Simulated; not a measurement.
Starting structure for the (110) surface of germanium, Si on the surface atoms and those under them, H on every dangling bond (bottom of the slab: germanium without Si, H on every dangling bond, free).

```yaml
crystal:
  lattice:
    - [4.07294, 0.00000, 0.00000]
    - [0.00000, 5.76000, 0.00000]
    - [0.00000, 0.00000, 31.00000]
  atoms:
    - { symbol: Ge, position: [0.00000, 0.00000, 0.30411] }
    - { symbol: Ge, position: [0.50000, 0.75000, 0.30411] }
    - { symbol: Ge, position: [0.50000, 0.50000, 0.36980] }
    - { symbol: Ge, position: [0.00000, 0.25000, 0.36980] }
    - { symbol: Ge, position: [0.00000, 0.00000, 0.43549] }
    - { symbol: Ge, position: [0.50000, 0.75000, 0.43549] }
    - { symbol: Ge, position: [0.50000, 0.50000, 0.50119] }
    - { symbol: Ge, position: [0.00000, 0.25000, 0.50119] }
    - { symbol: Ge, position: [0.00000, 0.00000, 0.56688] }
    - { symbol: Ge, position: [0.50000, 0.75000, 0.56688] }
    - { symbol: Si, position: [0.50000, 0.50000, 0.63257] }
    - { symbol: Si, position: [0.00000, 0.25000, 0.63257] }
    - { symbol: Si, position: [0.00000, 0.00000, 0.69826] }
    - { symbol: Si, position: [0.50000, 0.75000, 0.69826] }
    - { symbol: H, position: [0.00000, 0.15737, 0.26276] }
    - { symbol: H, position: [0.50000, 0.59263, 0.26276] }
    - { symbol: H, position: [0.00000, 0.14835, 0.73724] }
    - { symbol: H, position: [0.50000, 0.60165, 0.73724] }
```

Level of theory: PBE (plane waves to 420 eV, PAW).

Model: 18-atom slab, 14.7 Å thick at the start with caps and adatoms, 7x5x1 mesh, Fermi-Dirac 0.025 eV, dipole correction, 2 atoms held, the rest relaxed; held to the start's symmetry, so lower structures may exist; no spin, no spin-orbit, no U. Held atoms (counted from 1): 7, 8.

### Question
Which atoms move most when this structure relaxes, how far, and what energy is gained?

### Answer
the energy falls by 0.31 eV. It is one candidate, not shown to be the stable structure of the face. Moves over a fifth of the largest (Å, atoms counted from 1):

| atom | Δx | Δy | Δz |
|---|---|---|---|
| Si13 | 0.00 | -0.07 | -0.32 |
| Si14 | 0.00 | 0.07 | -0.32 |
| H17 | 0.00 | -0.17 | -0.22 |
| H18 | 0.00 | 0.17 | -0.22 |
| Si11 | 0.00 | -0.05 | -0.08 |
| Si12 | 0.00 | 0.05 | -0.08 |
| H15 | 0.00 | -0.04 | 0.06 |
| H16 | 0.00 | 0.04 | 0.06 |

Path of the relaxation:

| step | E − E_final (eV) | largest force component (eV/Å) |
|---|---|---|
| 1 | 0.309 | 1.095 |
| 2 | 0.044 | 0.319 |
| 3 | 0.004 | 0.189 |
| 4 | 0.000 | 0.049 |
| 5 | 0.000 | 0.002 |
